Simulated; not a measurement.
Subject: the surface energy of the InMo2N(0001) slab, the mean of its two faces. Reaction: 4 InMo2N (P6₃/mmc) → cell A.

Cell A: a slab of InMo2N (P6₃/mmc) cut along (0001), 16 atoms, hexagonal cell of 3.23 Å (9.0 Å²), symmetry P3m1, 24.4 Å thick under 16 Å of vacuum, in-plane vectors held at the crystal's; planes from bottom to top: (In | Mo | N | Mo) × 4, its two faces unlike (dipole correction applied); all atoms within 0.5 Å of the crystal's sites, so no reconstruction; the host is a structure built by hand that this text hasn't matched to a measured one; spin state with PBE: run without spin, k-point mesh 17×17×1.
```xyz
16
Lattice="3.2252 0.0000 0.0000 -1.6126 2.7931 0.0000 0.0000 0.0000 40.5733" Properties=species:S:1:pos:R:3 pbc="T T T"
In     0.0000     1.8621    14.6966
In     1.6126     0.9310     7.9290
Mo     0.0000     1.8621    32.3565
Mo     1.6126     0.9310    12.3299
Mo     1.6126     0.9310    17.0476
Mo     0.0000     1.8621    10.3654
N      0.0000     0.0000    31.4834
N      0.0000     0.0000    11.3872
In     0.0000     1.8621    28.0745
In     1.6126     0.9310    21.3884
Mo     0.0000     1.8621    19.0430
Mo     1.6126     0.9310    25.7309
Mo     1.6126     0.9310    30.4246
Mo     0.0000     1.8621    23.7413
N      0.0000     0.0000    18.0384
N      0.0000     0.0000    24.7257
```

Reference: InMo2N (P6₃/mmc), 8 atoms in the cell, a perfect crystal on lattice vectors that match the other cells'; this is a structure built by hand that this text hasn't matched to a measured one; spin state with PBE: run without spin, k-point mesh 17×17×4 on the run's own vectors.

Plane-wave PAW calculations with the program, its default PAW set, cutoff 500 eV. The structures are at rest with PBE, within the held lattices; other levels are single points on them. Neutral cells; Fermi-Dirac smearing of at most 0.10 eV in the solids, energies taken to zero width. The lattices are those relaxed with PBE, so at other levels the solids can be strained. A dispersion term (D3(BJ), or D4 for r2SCAN) was computed beside these levels and is taken off wherever the name lacks it. Static lattices, no vibrational contributions. Cells are local rest points, mostly with their start's symmetry. The runs are scalar-relativistic, without spin-orbit coupling. The d electrons get no Hubbard U. No correction for cell size.

**Question.** What is the computed value (r2SCAN)?

**Answer.** 1.84 J/m², for 4 InMo2N (P6₃/mmc) → cell A.
